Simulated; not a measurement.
A run: P with a change (isotropic strain +0.65 %); Kohn–Sham DFT with the PBE-D3(BJ) functional, run with PAW and 420 eV plane waves, no SOC, earlier PAW set.

Input:

Input:
```yaml
crystal:
  lattice:
    - [1.6722710621, -5.1261079314, 0]
    - [1.6722710621, 5.1261079314, 0]
    - [0, 0, 4.1848771317]
  atoms:
    - { symbol: P, position: [0.8934563121, 0.1065436879, 0.0714971222] }
    - { symbol: P, position: [0.1065436879, 0.8934563121, 0.9285028778] }
    - { symbol: P, position: [0.3934563121, 0.6065436879, 0.4285028778] }
    - { symbol: P, position: [0.6065436879, 0.3934563121, 0.5714971222] }
basis: { ecutwfc: 420, ecutrho_ratio: 4, xc_grid: 2, fft_grid_basis: typed }
kpoints: { mp_grid: { grid: [18, 18, 14] } }
hamiltonian:
  xc: pbe
  dispersion: d3bj
  pseudopotentials: { paw: { folder: ./paw }, kind: paw }
scf: { occupations: { method: fermi_dirac, width: 0.1 }, convergence: { dr2_threshold: 0.0000000004 } }
relax: { f_tol: 0.005, max_steps: 50 }
output: { forces: true, stress: true }
checkpoint: { write: state.ck, write_every: 1000 }
```

Output (explanatory and most iteration lines left out):

```
Relaxation: its limit of steps is 50 (relax.max_steps)
Pseudopotential: P, paw, valence charge 5
Crystal: 4 atoms, lattice volume = 71.748 Å³
Basis set: ecut = 420 eV, 1393 PW (Γ), exchange–correlation on 80×80×60 points (8 copies of the dense FFT grid, shifted against one another)
Bands: 14, of which v1, the nominal top of the filled ones, is band 10 counted from 1 (9 counted from 0)
Symmetry: 8 space group operations
Space group: Cmce (ITA 64), of the structure as read, at distance tolerance 4.2e-5 Å
k-points: 728 of 4536
Functional: x = pbe(κ = 0.804, μ = 0.2195149727645171), c = pbe(β = 0.06672455060314922)
SCF iter   1: F=—  HF=-3024.284964 eV  |F-HF|=—  |Δ(HF+E_count)|=         —  Δρ=3.87e-2  dr2=6.81e-1  ethr=3.10e-3  ⟨swp⟩=7.3  Hψ=78113  notcnv=0
SCF iter   2: F=—  HF=-3024.201209 eV  |F-HF|=—  |Δ(HF+E_count)|=   8.38e-2  Δρ=2.33e-2  dr2=2.63e-1  ethr=3.10e-3  ⟨swp⟩=1.1  Hψ=16118  notcnv=0
SCF 1 converged in 9 iterations: F = -3024.153503 eV  dr2 = 2.90e-11
relax step   1: F+E_penalty+E_count = -3024.15350282 eV  Δ(F+E_penalty+E_count) = +0.000e0 eV  max|allowed force component| = 1.239e-1 eV/Å  Δτ_max = 0.0000 Å  (9 SCF iters, accepted)
Crystal: 4 atoms, lattice volume = 71.748 Å³
SCF iter   1: F=—  HF=-3024.156548 eV  |F-HF|=—  |Δ(HF+E_count)|=         —  Δρ=6.33e-4  dr2=2.16e-4  ethr=9.78e-7  ⟨swp⟩=3.5  Hψ=52368  notcnv=0
SCF iter   2: F=—  HF=-3024.156507 eV  |F-HF|=—  |Δ(HF+E_count)|=   4.11e-5  Δρ=3.67e-4  dr2=7.55e-5  ethr=9.78e-7  ⟨swp⟩=1.0  Hψ=10196  notcnv=0
SCF 2 converged in 6 iterations: F = -3024.156487 eV  dr2 = 1.29e-10
relax step   2: F+E_penalty+E_count = -3024.15648706 eV  Δ(F+E_penalty+E_count) = -2.984e-3 eV  max|allowed force component| = 5.033e-2 eV/Å  Δτ_max = 0.0067 Å  (6 SCF iters, accepted)
Crystal: 4 atoms, lattice volume = 71.748 Å³
SCF iter   1: F=—  HF=-3024.157011 eV  |F-HF|=—  |Δ(HF+E_count)|=         —  Δρ=3.93e-4  dr2=8.39e-5  ethr=4.09e-6  ⟨swp⟩=3.4  Hψ=35598  notcnv=0
SCF iter   2: F=—  HF=-3024.156994 eV  |F-HF|=—  |Δ(HF+E_count)|=   1.71e-5  Δρ=2.28e-4  dr2=2.96e-5  ethr=4.19e-7  ⟨swp⟩=1.3  Hψ=17060  notcnv=0
SCF 3 converged in 6 iterations: F = -3024.156987 eV  dr2 = 5.16e-11
relax step   3: F+E_penalty+E_count = -3024.15698690 eV  Δ(F+E_penalty+E_count) = -4.998e-4 eV  max|allowed force component| = 6.638e-4 eV/Å  Δτ_max = 0.0041 Å  (6 SCF iters, accepted)
SCF converged after 6 iterations
Free energy (F): -3024.156987 eV
Internal energy: -3024.149693 eV  (E = F + TS)
E sigma→0 (E₀):  -3024.153340 eV
Entropy (-TS):   -0.007294 eV (-1.823 meV/atom)
Fermi energy:    8.330677 eV
  E_disp       = -1.564965  (pairwise vdW)
--- Forces (eV/Å), atoms counted from 1 ---
  atom   1  P      0.00000000     0.00011527    -0.00066384
  atom   2  P      0.00000000    -0.00011527     0.00066384
  atom   3  P      0.00000000     0.00011527     0.00066384
  atom   4  P      0.00000000    -0.00011527    -0.00066384
--- Stress (GPa, compression-positive) ---
       -1.517707       0.000000       0.000000
        0.000000      -0.483190       0.000000
        0.000000       0.000000      -0.550836
  P = ⅓ Tr σ = -0.8506 GPa (-8.506 kbar)
--- Relaxed structure (3 steps of the walk, 3 accepted, 0 SCFs on fresh bases) ---
  atoms:
    - { symbol: P, position: [0.8943321259602621, 0.1056678740397381, 0.07293538532947819] }
    - { symbol: P, position: [0.1056678740397381, 0.8943321259602621, 0.9270646146705219] }
    - { symbol: P, position: [0.39433212596026196, 0.6056678740397382, 0.42706461467052187] }
    - { symbol: P, position: [0.6056678740397382, 0.39433212596026196, 0.5729353853294783] }
```

Whether these cells are dynamically stable was not tested. The cell was made from P in the black-P type structure (space group Cmce, No. 64; layered, stacked along the Cartesian y axis) by this change: isotropic strain +0.65 %.
